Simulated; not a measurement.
A stack in vacuum: Ni, three planes-slab (1×1) on hcp Ru, six planes-slab (1×1), started at parallel, no shift (facing atoms over hollows or bridges; layers strained to one cell; started ferromagnetic); the local minimum reached from a spacing of 2.3 Å, and another start can end elsewhere.

Values marked by level come from PBE+D3(BJ) (plane waves to 420 eV, PAW); r2SCAN (plane waves to 500 eV, PAW). Geometries and values that name no level are of the first. Scalar-relativistic, without spin–orbit coupling; the geometry lies near a switch of the D3 term's coordination numbers. Its k-point mesh 18×18×1, Fermi–Dirac width 0.05 eV. A dipole correction is on.

### Question
Predict its spacing and binding.

### Answer
gap between facing atomic planes: 2.03 Å
step of the vacuum level across the stack (top less bottom): -0.23 eV
in-plane strain of Ni, three planes-slab against the same thin slab relaxed alone: +10.4 %
interaction energy of the frozen layers: -355.4 meV/Å²
interaction energy without the D3 term at this geometry: -267.3 meV/Å²
interaction energy at r2SCAN, without a dispersion term, at this geometry: -285.1 meV/Å²
work functions of the lower and upper faces: 5.05 and 4.82 eV
